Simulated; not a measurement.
**hcp Ti: the defect Ti vacancy + Al on the Ti site (V_Ti+Al_Ti)**

Level of theory: PBE, PAW (plane waves to 420 eV). Set-up: 48-site cell; 4×4×4 shifted k-points; start: the Ti site; Ti 2.88 Å away; no Hubbard U; energies good to tenths of an eV; the relaxation kept the symmetry of the starting site; relaxed from one start, so a lower configuration may exist; flagged in the runs: a host that isn't quite at rest in this cell.

Neighbours after relaxation, in Å: of the emptied site: Ti 2.81, Ti 2.81, Ti 2.85, Ti 2.85, Ti 2.86, Ti 2.86, Al 2.88, Ti 2.90 (the shell may go on); of the Al atom: Ti 2.86, Ti 2.86, Ti 2.86, Ti 2.86, Ti 2.86, Ti 2.86, Ti 2.87, Ti 2.90 (the shell may go on).

Formation energies E_f are those of the neutral cell. Chemical conditions: impurity bounded by its compound with the host (Δμ(Ti) = 0.00 eV, Δμ(Al) = -1.12 eV, bounded by Ti3Al (P6_3/mmc); only phases computed here count, gases as isolated molecules at 0 K). Reference phases: Al: fcc Al, Ti: hcp Ti.

The name describes the start; the neighbours show where the atoms ended.

| charge | moment (μB) | largest move off a lattice site (Å) | E_f, impurity bounded by its compound with the host (eV) |
|---|---|---|---|
| 0 | not spin-polarised | 0.10 | 2.37 |

Flagged in the runs: a host that isn't quite at rest in this cell.

All states together cost roughly 50 core-minutes.
